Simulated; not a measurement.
Adsorption energy and surface dipole of Cl on the 1x1 (001) surface of tetragonal WSi2 (cut with top plane Si), one in a 1x1 cell, started at the site 'top Si', worked from the runs' numbers; total energies count from the potentials' own zero.

All values below come from PBE (plane waves to 420 eV, PAW).

Set-up: 7 atoms, 6.4 Å thick at the start under the adsorbate (thin: gaps and levels are the slab's own); mesh 10x10x1; 0.1 eV smearing; dipole correction on; 3 atoms held, the rest relaxed; symmetry of the start imposed; no spin, no spin-orbit, no U, no dispersion correction. At the end it is bonded to Si. In PBE it is, or lies within 0.03 eV of, the lowest of the starts that converged.

```json
[
 {"quantity": "slab with the adsorbate", "value": "-24393.206 eV"},
 {"quantity": "clean slab, same cell and mesh", "value": "-23311.755 eV"},
 {"quantity": "reference, ½ Cl2(g)", "value": "-1079.444 eV"},
 {"quantity": "area of the cell", "value": "10.43 Å²"},
 {"quantity": "change of the step from the bottom to the top vacuum level", "value": "0.930 eV"}
]
```

**Question.** What is the adsorption energy against this reference?

**Answer.** E(slab + adsorbate) − E(slab) − E(reference) = -2.01 eV, so in this state the adsorbate is more stable than in the reference, at a coverage of 9.59 a nm².

**Question.** What dipole does adsorption add to the slab along the outward normal (Helmholtz relation, ε₀ = 0.005526 e/(V·Å))?

**Answer.** p = −ε₀·A·ΔV = -0.054 e·Å = -0.26 D; its negative end points to the vacuum, which raises the vacuum level.
